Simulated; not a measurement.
## Monolayer 1H MoS2 under -2 % biaxial strain

Computed with PBE (plane waves to 420 eV, PAW).

Set-up: 3 atoms; mesh 12x12x1; 0.025 eV smearing; dipole correction on; all atoms relaxed; start symmetry kept, larger cells not searched; no spin, no spin-orbit, no U.

gap of the slab on its k-mesh: 1.84 eV
highest filled level below the top vacuum level: 5.86 eV
energy released by relaxation: 0.009 eV
cost: about 20 core-seconds (a rough figure)
